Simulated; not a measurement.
Step 3 of the relaxation of O vacancy in polar orthorhombic ZrO2, charge 0: positions (Å) and forces (eV/Å). The numbers are results of PBE, PAW (plane waves to 420 eV), not measurements. 2×2×2 shifted k-points, no spin polarisation. The relaxation began from the geometry relaxed at the charge before, with small random moves.

```
95
Lattice="10.6476 0.0000 0.0000 0.0000 10.1959 0.0000 0.0000 0.0000 10.2564" Properties=species:S:1:pos:R:3:forces:R:3 pbc="T T T"
Zr     0.1583     1.3752     1.2996    0.0299   -0.1938    0.0304
Zr     2.5254     1.3606     3.9463    0.0365   -0.0627   -0.2735
Zr     2.8261     3.7350     1.3482   -0.0042   -0.0272   -0.0777
Zr     5.1724     3.7512     3.8980    0.0209   -0.0086    0.0749
O      1.2082     2.7463     0.0398    0.0498    0.0383    0.0066
O      1.4672     2.6278     2.6003    0.0242   -0.0397    0.0822
O      1.9214     0.3445     0.5507   -0.0189    0.0022    0.0804
O      3.3733     4.7489     3.1704   -0.0056    0.0207    0.0078
O      3.8633     2.3733     0.0721   -0.0095   -0.0163   -0.0136
O      4.1535     2.3802     2.6339   -0.1006    0.0019    0.0130
O      4.5964     4.7694     0.5980    0.0158    0.0303   -0.0072
Zr     0.1688     1.3530     6.4068   -0.0070   -0.0516    0.0699
Zr     2.4949     1.3638     9.0101    0.0202    0.0586   -0.0554
Zr     2.8364     3.7641     6.4766    0.0418   -0.0781   -0.0703
Zr     5.1640     3.7456     9.0379    0.0092    0.0439   -0.0210
O      0.7335     0.3252     8.2483   -0.0258   -0.0081    0.0218
O      1.2308     2.7521     5.1822    0.0089    0.0077   -0.0108
O      1.4594     2.7260     7.7320   -0.0222   -0.0344    0.0361
O      1.9454     0.3135     5.6922   -0.0527    0.0077    0.0953
O      3.3925     4.7767     8.2851   -0.0041   -0.0007    0.0279
O      3.8804     2.3847     5.2136    0.0317    0.0260    0.0146
O      4.1314     2.3775     7.7691   -0.0319   -0.0182   -0.0234
O      4.6188     4.7750     5.7171   -0.0216    0.0070   -0.0093
Zr     0.1590     6.4390     1.3233   -0.0337   -0.0110   -0.0210
Zr     2.4906     6.4531     3.8993    0.0637   -0.0497    0.0643
Zr     2.7776     8.8814     1.3621    0.0203   -0.0673   -0.0966
Zr     5.1597     8.8322     3.8944   -0.0012   -0.0327    0.0605
O      0.7357     5.3979     3.1305   -0.0083    0.0003    0.0132
O      1.1970     7.8154     0.0635    0.0000    0.0203    0.0323
O      1.4173     7.8406     2.6440   -0.0108    0.0274    0.0543
O      1.9426     5.4309     0.6013    0.0160   -0.0053    0.0066
O      3.3423     9.8676     3.1435   -0.0558    0.1190    0.1175
O      3.8627     7.4813     0.0675   -0.0446    0.0407    0.0484
O      4.1027     7.4632     2.6345   -0.0300    0.0385   -0.0229
O      4.5872     9.8729     0.5930   -0.0125   -0.0044    0.0195
Zr     0.1672     6.4325     6.4782    0.0216    0.0543   -0.0697
Zr     2.5076     6.4596     9.0474    0.0000   -0.0224   -0.0540
Zr     2.8346     8.8341     6.4751   -0.0658   -0.0323   -0.0587
Zr     5.1523     8.8437     9.0413    0.0497    0.0254   -0.0271
O      0.7333     5.4229     8.2801   -0.0166   -0.0170    0.0161
O      1.2046     7.8020     5.1958   -0.0304    0.0320    0.0283
O      1.4688     7.8178     7.7603   -0.0040    0.0037    0.0326
O      1.9534     5.4345     5.7221   -0.0206    0.0450   -0.0390
O      3.3977     9.8757     8.2646   -0.0210    0.0099    0.0423
O      3.8631     7.4746     5.1939    0.0197   -0.0206   -0.0319
O      4.1280     7.4763     7.7581    0.0053   -0.0096    0.0055
O      4.5943     9.8793     5.6950    0.0324   -0.0033   -0.0063
Zr     5.4871     1.3573     1.3315    0.0387   -0.0137   -0.0145
Zr     7.8263     1.3522     3.8944   -0.0081   -0.0217   -0.0770
Zr     8.1493     3.7473     1.3284    0.0314   -0.0592   -0.0705
Zr    10.4867     3.7200     3.8829    0.0328    0.0425    0.1421
O      6.0545     0.3149     3.1445    0.0109    0.0422   -0.0013
O      6.5319     2.7246     0.0566   -0.0147   -0.0068    0.0214
O      6.7980     2.7194     2.6209   -0.0057   -0.0166    0.0143
O      7.2592     0.3256     0.5744    0.0315   -0.0347    0.0285
O      8.7038     4.7498     3.1561    0.0116    0.0401   -0.0199
O      9.1950     2.3520     0.0536   -0.1199    0.1225   -0.0789
O      9.4617     2.3828     2.6133   -0.0699   -0.1143   -0.0373
O      9.9200     4.7631     0.5738    0.0033   -0.0391    0.0025
Zr     5.4933     1.3540     6.4668   -0.0374    0.0617   -0.0561
Zr     7.8186     1.3465     9.0139    0.0822    0.1059    0.0055
Zr     8.1523     3.7450     6.4567   -0.0164   -0.0099   -0.0314
Zr    10.4825     3.7313     9.0006    0.0017   -0.0134    0.0406
O      6.0524     0.3254     8.2702   -0.0222   -0.0178    0.0192
O      6.5378     2.7206     5.1828   -0.0081    0.0145    0.0009
O      6.7875     2.7275     7.7472   -0.0115   -0.0212    0.0163
O      7.2665     0.3261     5.7009    0.0284   -0.0134    0.0115
O      8.7167     4.7688     8.2681   -0.0310    0.0134   -0.0006
O      9.1917     2.3631     5.1738    0.0536    0.0674    0.0284
O      9.4444     2.3668     7.7330    0.0345   -0.0355   -0.0422
O      9.9350     4.7583     5.7082    0.0066   -0.0034   -0.0163
Zr     5.4745     6.4728     1.3265    0.0410   -0.0769    0.0025
Zr     7.8159     6.4485     3.8740   -0.0004    0.0133    0.1439
Zr     8.1680     8.8465     1.3185   -0.0963   -0.0632    0.0173
Zr    10.4684     8.7946     3.9148    0.1556    0.0602   -0.2085
O      6.0441     5.4365     3.1426   -0.0273   -0.0159   -0.0052
O      6.5324     7.8228     0.0548   -0.0369    0.0139   -0.0006
O      6.7737     7.8376     2.6161    0.0356    0.0022    0.0006
O      7.2588     5.4272     0.5877   -0.0193    0.0305   -0.0075
O      8.7782     9.8892     3.1203    0.0217    0.0111    0.0133
O      9.1891     7.4595     0.0510    0.0043    0.0415    0.0460
O      9.4195     7.4338     2.6222    0.0830    0.1169    0.0018
O      9.9355     9.8380     0.5806    0.0753    0.1086    0.0439
Zr     5.4946     6.4567     6.4643    0.0096   -0.0023    0.0008
Zr     7.8241     6.4540     9.0236   -0.0063   -0.0450   -0.0253
Zr     8.1520     8.8419     6.4668   -0.0263   -0.0826   -0.0640
Zr    10.4967     8.8467     9.0197   -0.0161   -0.0059   -0.0783
O      6.0540     5.4267     8.2798   -0.0314   -0.0113    0.0062
O      6.5224     7.8254     5.1819    0.0047    0.0052   -0.0336
O      6.7852     7.8224     7.7516    0.0176    0.0003   -0.0065
O      7.2769     5.4356     5.7101   -0.0285   -0.0015    0.0084
O      8.7093     9.8625     8.2704    0.0453   -0.0176    0.0674
O      9.1916     7.4837     5.1659   -0.1360   -0.1130    0.1043
O      9.4480     7.4671     7.7437    0.0217    0.0301    0.0198
O      9.9299     9.8389     5.7180    0.0286    0.0671   -0.0445
```

The cell's energy here lies 0.040 eV above the relaxed end, reached after 6 steps.
